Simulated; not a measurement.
Input and output of a self-consistent single point for LaOF (P4/nmm, 6 atoms in the cell) (unnamed code).

Computed with LDA (PW92), PAW files made with PBE (plane waves; the unnamed code).

```
LaOF
1.0
    3.97361     0.00000     0.00000
    0.00000     3.97361     0.00000
    0.00000     0.00000     5.67729
La O F
2 2 2
Direct
  0.50000   0.00000   0.71571
  0.00000   0.50000   0.28429
  0.00000   0.00000   0.50000
  0.50000   0.50000   0.50000
  0.50000   0.50000   0.00000
  0.00000   0.00000   0.00000
```

Reference input (self-consistent single point, DFT, PBEsol, plane waves, PAW files made with PBE): basis.ecutwfc = 30.9 Ry; kpoints.mp_grid.grid = 8 8 5; hamiltonian.xc = pbesol; hamiltonian.pseudopotentials = {kind: paw} (an earlier, softer set of the program's PAW files); scf.occupations.method = fixed. This run's input differs from it in these lines:

Unnamed-code input:
```diff
@@ -17,3 +17,3 @@
 hamiltonian:
-  xc: pbesol
+  xc: lda
   pseudopotentials: { paw: { folder: ./paw }, kind: paw }
```

Output (repeated stretches shortened):

```
SCF iter   1: F=—  HF=-14879.563931 eV  |F-HF|=—  |Δ(HF+E_count)|=         —  Δρ=4.21e-1  dr2=2.28e2  ethr=3.10e-3  ⟨swp⟩=3.7  Hψ=5078  notcnv=0  defer=89
all-band conjugate gradients solve this SCF's bands
   [... lines left out ...]
SCF iter  11: F=—  HF=-14863.550762 eV  |F-HF|=—  |Δ(HF+E_count)|=   9.89e-7  Δρ=1.38e-5  dr2=1.46e-7  ethr=1.84e-8  ⟨swp⟩=2.2  Hψ=2539  notcnv=0  defer=179
SCF iter  12: F=-14863.550762 eV  HF=-14863.550762 eV  |F-HF|=5.17e-9  |Δ(HF+E_count)|=   9.03e-8  Δρ=3.60e-6  dr2=1.08e-8  ethr=2.08e-10  ⟨swp⟩=20.1  Hψ=11411  notcnv=0
the search or the solves at the SCF's close seem to have found levels that the self-consistency loop had missed (the run counts 1) …
SCF 1 converged in 12 iterations: F = -14863.550762 eV  dr2 = 1.08e-8
Free energy (F): -14863.550762 eV
Internal energy: -14863.550762 eV  (E = F + TS)
E sigma→0 (E₀):  -14863.550762 eV
Fermi energy:    8.575106 eV
--- Forces (eV/Å), atoms counted from 1 ---
  atom   1  La    -0.00000000     0.00000000     0.55157900
  atom   2  La     0.00000000     0.00000000    -0.55157900
  atom   3  O      0.00000000     0.00000000    -0.00000000
  atom   4  O     -0.00000000     0.00000000     0.00000000
  atom   5  F      0.00000000     0.00000000    -0.00000000
  atom   6  F     -0.00000000     0.00000000     0.00000000
--- Stress (GPa, compression-positive) ---
        3.412688       0.000000       0.000000
        0.000000       3.412688       0.000000
        0.000000       0.000000       3.165772
  P = ⅓ Tr σ = 3.3304 GPa (33.304 kbar)
  The stress holds the Pulay correction. Without it, at fixed plane waves, as pw.x and ABINIT print it: P = 2.8783 GPa
```

The run converged in 12 iterations. Against the reference run the pressure goes from 7.25 to 3.33 GPa, the largest force goes from 0.535 to 0.552 eV/Å and the gap on the mesh goes from 4.768 to 4.681 eV.

The starting cell comes from a database of computed structures (which also holds hypothetical and non-ambient phases and stackings), without a prior relaxation at this level. Its lattice was rescaled by a random factor within 2.5 % of one. With a pressure of about 3 GPa the cell is away from its equilibrium volume at this level. The unnamed code's pressure includes its estimate of the finite-basis (Pulay) stress.
